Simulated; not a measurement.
**CoAl (Pm-3m): the defect Co interstitial**

These are PBE, PAW (plane waves to 420 eV) values and carry that method's errors. Set-up: 54-site cell; 4×4×4 shifted k-points; start: void with 2Al2Co nearest; no Hubbard U; energies good to tenths of an eV; the relaxation kept the symmetry of the starting site; relaxed from one start, so a lower configuration may exist.

Neighbours after relaxation, in Å: of the Co atom: Co 2.02, Co 2.02, Al 2.08, Al 2.08, Al 2.47, Al 2.47.

Formation energies E_f are those of the neutral cell. Chemical conditions: Al-rich (Δμ(Co) = -0.92 eV, bounded by Al5Co2 (P6_3/mmc); only phases computed here count, gases as isolated molecules at 0 K); Co-rich (Δμ(Co) = 0.00 eV; only phases computed here count, gases as isolated molecules at 0 K). Reference phases: Co: hcp Co, ferromagnetic.

The name describes the start; the neighbours show where the added atom ended.

| charge | moment (μB) | point group | largest move off a lattice site (Å) | E_f, Al-rich (eV) | E_f, Co-rich (eV) |
|---|---|---|---|---|---|
| 0 | not spin-polarised | C2v | 0.48 | 7.07 | 6.16 |

Point groups are those of the whole cell at tolerances of 0.03 and 0.1 Å ("near" where only the looser one holds); none is given for unsettled states.
